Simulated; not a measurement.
A periodic model of liquid or glassy (it is in mid-quench) Al28O42Ta: The frame is taken from the quench, at a set temperature of 2175 K (mean kinetic temperature of the ramp that ends there 2388 K), run with the CHGNet potential and a short-range wall. O atoms were pushed apart under 1.9 Å during the dynamics, to hinder bonds among them. The volume is set by the preparation, not predicted. It is a model cell: composition and starting density were chosen by hand, and all elements were melted together. Formal charges leave 5 electrons over. Levels lie close to the Fermi energy in this frame, and no moments were tried. The stretch lasted under a few ps.

```yaml
crystal:
  lattice:
    - [9.19541, 0.00000, 0.00000]
    - [0.00000, 9.19541, 0.00000]
    - [0.00000, 0.00000, 9.19541]
  atoms:
    - { symbol: Al, position: [0.17314, 0.58581, 0.02142] }
    - { symbol: Al, position: [0.39369, 0.99491, 0.41401] }
    - { symbol: Al, position: [0.28225, 0.24022, 0.94699] }
    - { symbol: Al, position: [0.81682, 0.22748, 0.67229] }
    - { symbol: Al, position: [0.75482, 0.78136, 0.73694] }
    - { symbol: Al, position: [0.83674, 0.08431, 0.13525] }
    - { symbol: Al, position: [0.53546, 0.07482, 0.73863] }
    - { symbol: Al, position: [0.41772, 0.39238, 0.18001] }
    - { symbol: Al, position: [0.14119, 0.96283, 0.09508] }
    - { symbol: Al, position: [0.09855, 0.28410, 0.58270] }
    - { symbol: Al, position: [0.10271, 0.88738, 0.46073] }
    - { symbol: Al, position: [0.55274, 0.60456, 0.60876] }
    - { symbol: Al, position: [0.14676, 0.18766, 0.31553] }
    - { symbol: Al, position: [0.15522, 0.61222, 0.67807] }
    - { symbol: Al, position: [0.96479, 0.35569, 0.19191] }
    - { symbol: Al, position: [0.90336, 0.50775, 0.82472] }
    - { symbol: Al, position: [0.42251, 0.83165, 0.01449] }
    - { symbol: Al, position: [0.36385, 0.80771, 0.67732] }
    - { symbol: Al, position: [0.69006, 0.35418, 0.36250] }
    - { symbol: Al, position: [0.48612, 0.11431, 0.14141] }
    - { symbol: Al, position: [0.06100, 0.00478, 0.77144] }
    - { symbol: Al, position: [0.77214, 0.01872, 0.49669] }
    - { symbol: Al, position: [0.35983, 0.41578, 0.47679] }
    - { symbol: Al, position: [0.64885, 0.26076, 0.00796] }
    - { symbol: Al, position: [0.87721, 0.77132, 0.99440] }
    - { symbol: Al, position: [0.09473, 0.51940, 0.36317] }
    - { symbol: Al, position: [0.53006, 0.78044, 0.27917] }
    - { symbol: Al, position: [0.63416, 0.58765, 0.97039] }
    - { symbol: O, position: [0.84171, 0.45475, 0.33004] }
    - { symbol: O, position: [0.91546, 0.85484, 0.81276] }
    - { symbol: O, position: [0.17357, 0.48053, 0.55751] }
    - { symbol: O, position: [0.74582, 0.20674, 0.50125] }
    - { symbol: O, position: [0.67944, 0.77503, 0.92654] }
    - { symbol: O, position: [0.37667, 0.01752, 0.60693] }
    - { symbol: O, position: [0.06085, 0.70210, 0.40841] }
    - { symbol: O, position: [0.28528, 0.43088, 0.97215] }
    - { symbol: O, position: [0.10123, 0.48539, 0.16461] }
    - { symbol: O, position: [0.15579, 0.80862, 0.64034] }
    - { symbol: O, position: [0.52488, 0.23282, 0.28208] }
    - { symbol: O, position: [0.03974, 0.33234, 0.38960] }
    - { symbol: O, position: [0.68968, 0.67512, 0.32051] }
    - { symbol: O, position: [0.36228, 0.60250, 0.72371] }
    - { symbol: O, position: [0.26652, 0.22240, 0.46332] }
    - { symbol: O, position: [0.65539, 0.06953, 0.07159] }
    - { symbol: O, position: [0.91750, 0.90933, 0.45064] }
    - { symbol: O, position: [0.85485, 0.56795, 0.99570] }
    - { symbol: O, position: [0.41998, 0.91348, 0.17767] }
    - { symbol: O, position: [0.97170, 0.11059, 0.65358] }
    - { symbol: O, position: [0.32055, 0.49131, 0.30815] }
    - { symbol: O, position: [0.63380, 0.26654, 0.80258] }
    - { symbol: O, position: [0.93645, 0.62249, 0.65935] }
    - { symbol: O, position: [0.64909, 0.77813, 0.56673] }
    - { symbol: O, position: [0.51924, 0.42435, 0.53318] }
    - { symbol: O, position: [0.94713, 0.30226, 0.81985] }
    - { symbol: O, position: [0.34572, 0.80563, 0.44011] }
    - { symbol: O, position: [0.80636, 0.28269, 0.10096] }
    - { symbol: O, position: [0.51824, 0.69134, 0.09882] }
    - { symbol: O, position: [0.00607, 0.16214, 0.19205] }
    - { symbol: O, position: [0.18932, 0.00837, 0.34029] }
    - { symbol: O, position: [0.57514, 0.41745, 0.07607] }
    - { symbol: O, position: [0.94453, 0.88050, 0.12532] }
    - { symbol: O, position: [0.29285, 0.20433, 0.16089] }
    - { symbol: O, position: [0.44191, 0.90580, 0.82324] }
    - { symbol: O, position: [0.42656, 0.11767, 0.92687] }
    - { symbol: O, position: [0.58170, 0.96484, 0.38412] }
    - { symbol: O, position: [0.09268, 0.58096, 0.86758] }
    - { symbol: O, position: [0.71315, 0.03592, 0.68095] }
    - { symbol: O, position: [0.64086, 0.58297, 0.75780] }
    - { symbol: O, position: [0.20390, 0.80479, 0.99832] }
    - { symbol: O, position: [0.09806, 0.07086, 0.91371] }
    - { symbol: Ta, position: [0.84825, 0.70032, 0.45441] }
```

Calculation: PBE, scalar-relativistic without spin-orbit coupling (plane waves to 420 eV, PAW). Sampling: the zone centre alone; Fermi-Dirac width 0.1 eV; no spin polarisation, though the count of electrons is odd. One k-point is coarse where levels lie close to the Fermi energy, as here: forces can move by some tenths of an eV/Å on a denser mesh.

**Question.** What static pressure (without the ions' kinetic part) does the frame have on this sampling and cutoff?

**Answer.** 7.63 GPa

**Question.** Predict the force on each atom.

**Answer.** 
| atom | Fx | Fy | Fz |
|---|---|---|---|
| Al1 | 2.83 | 0.08 | 1.28 |
| Al2 | -0.43 | -0.14 | 2.08 |
| Al3 | -1.81 | 0.24 | -0.78 |
| Al4 | -1.62 | 0.24 | 5.60 |
| Al5 | -1.35 | 0.54 | 0.79 |
| Al6 | 0.59 | -0.89 | 0.60 |
| Al7 | -2.33 | 0.47 | 1.38 |
| Al8 | -1.76 | -0.42 | -1.11 |
| Al9 | -2.06 | -0.11 | -0.91 |
| Al10 | 1.30 | -0.46 | 1.45 |
| Al11 | 2.85 | -2.54 | 0.34 |
| Al12 | -2.13 | -0.95 | -1.99 |
| Al13 | 2.61 | 0.62 | -0.45 |
| Al14 | -0.92 | 2.51 | 3.91 |
| Al15 | -3.91 | 0.41 | -0.46 |
| Al16 | 2.48 | -2.15 | -1.35 |
| Al17 | -0.81 | -0.14 | -4.72 |
| Al18 | -0.98 | 2.13 | -1.88 |
| Al19 | -1.41 | -2.23 | 1.70 |
| Al20 | -2.93 | -4.21 | 0.27 |
| Al21 | -2.98 | -7.28 | -7.37 |
| Al22 | -3.56 | -0.79 | -1.01 |
| Al23 | -6.68 | -2.41 | -0.74 |
| Al24 | 1.19 | -0.08 | -5.50 |
| Al25 | -1.66 | -0.41 | -2.28 |
| Al26 | 1.77 | 0.85 | 0.26 |
| Al27 | 0.59 | 0.33 | 1.90 |
| Al28 | 0.06 | 0.39 | -0.22 |
| O29 | -0.07 | 1.14 | -0.68 |
| O30 | 1.22 | 0.83 | 1.16 |
| O31 | 0.87 | -2.46 | -2.57 |
| O32 | -0.10 | 3.25 | -3.50 |
| O33 | 2.49 | 1.17 | 0.01 |
| O34 | 1.55 | 0.48 | 0.70 |
| O35 | 0.54 | -1.12 | -1.87 |
| O36 | 1.93 | -0.71 | 1.76 |
| O37 | -1.96 | 0.63 | 1.27 |
| O38 | 0.75 | 2.11 | 1.43 |
| O39 | 1.15 | 3.41 | 0.80 |
| O40 | 0.71 | -1.12 | 0.25 |
| O41 | -0.42 | 0.80 | -0.44 |
| O42 | -0.02 | 3.01 | -1.94 |
| O43 | 0.93 | 2.29 | 1.09 |
| O44 | 0.77 | -0.12 | -0.58 |
| O45 | -1.51 | 0.91 | -0.06 |
| O46 | -2.29 | 1.22 | 0.92 |
| O47 | -0.68 | 3.94 | 1.05 |
| O48 | 1.45 | 0.62 | -4.11 |
| O49 | 0.15 | 0.43 | 0.40 |
| O50 | 0.85 | -1.14 | 0.39 |
| O51 | -1.70 | -1.10 | -0.92 |
| O52 | 0.36 | -1.07 | 1.69 |
| O53 | 6.51 | 1.21 | 0.45 |
| O54 | -2.05 | 3.68 | -1.94 |
| O55 | 1.38 | -1.54 | -0.38 |
| O56 | 1.71 | -0.11 | 0.50 |
| O57 | -1.32 | -1.84 | 0.46 |
| O58 | 1.13 | -1.28 | -0.81 |
| O59 | -0.17 | -2.21 | -0.86 |
| O60 | -0.56 | 2.17 | -0.63 |
| O61 | 0.72 | 2.71 | 0.95 |
| O62 | -0.23 | 0.26 | -1.16 |
| O63 | 0.66 | -3.34 | 1.41 |
| O64 | 0.37 | 2.43 | 2.16 |
| O65 | 1.77 | 0.13 | -0.78 |
| O66 | -2.64 | -0.04 | -4.95 |
| O67 | 0.04 | -2.12 | 0.62 |
| O68 | 3.95 | -1.27 | 5.23 |
| O69 | 2.07 | -1.56 | 1.62 |
| O70 | 4.60 | 4.04 | 11.49 |
| Ta71 | -1.84 | -2.36 | -0.39 |
(forces in eV/Å)
